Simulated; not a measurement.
We look at the surface energy of the Sb(0001) slab, the mean of its two faces. Reaction: 8 Sb (R-3m) → cell A.

Cell A: a slab of Sb (R-3m) cut along (0001), 8 atoms, hexagonal cell of 4.32 Å (16.2 Å²), symmetry P-3m1 within 0.02 Å, 12.7 Å thick under 16 Å of vacuum, in-plane vectors held at the crystal's; planes from bottom to top: Sb × 8, in four buckled bilayers, bonded more weakly to each other than within; all atoms within 0.5 Å of the crystal's sites, in a cell too small to show a reconstruction; spin state with PBE: run without spin, k-point mesh 8×8×1.
```
CELL_PARAMETERS angstrom
      4.32384     0.00000     0.00000
     -2.16192     3.74456     0.00000
      0.00000     0.00000    28.42349
ATOMIC_POSITIONS crystal
  Sb 0.66667 0.33333 0.27684
  Sb 0.00000 0.00000 0.33075
  Sb 0.33333 0.66667 0.40826
  Sb 0.66667 0.33333 0.46169
  Sb 0.00000 0.00000 0.53831
  Sb 0.33333 0.66667 0.59174
  Sb 0.66667 0.33333 0.66925
  Sb 0.00000 0.00000 0.72316
```

Reference: Sb (R-3m), 2 atoms in the cell, the relaxed perfect crystal repeated, atoms not moved again, k-point mesh 8×8×8 on the run's own vectors.

All numbers come from an electronic-structure code, plane waves with PAW, its PAW set soft_1, cutoff 420 eV, 500 eV for r2SCAN. The structures are at rest with PBE+D3(BJ), within the held lattices; other levels are single points on them. HSE06 runs on coarser k-point meshes, mended by the PBE difference between the two meshes. Neutral cells; Fermi-Dirac smearing of at most 0.05 eV in the solids, energies taken to zero width. The lattices are those relaxed with PBE+D3(BJ), so at other levels the solids can be strained, which adds to the spread. A dispersion term (D3(BJ), or D4 for r2SCAN) was computed beside these levels and is taken off wherever the name lacks it. Space groups of crystals are read within 0.01 Å. No zero-point or thermal terms. The structures are the rest points that the relaxations reached, not proven lowest. The runs are scalar-relativistic, without spin-orbit coupling. No correction for cell size.

### Question
What value does PBE give?

### Answer
0.11 J/m², for 8 Sb (R-3m) → cell A.

### Question
What do the other levels give, and how wide is the spread?

### Answer
```csv
Functional,value (J/m²),less PBE
r2SCAN,0.12,0.01
r2SCAN+D4,0.24,0.13
HSE06,0.11,0.00
```

The levels shown span 0.13 J/m², from PBE (0.11) to r2SCAN+D4 (0.24).
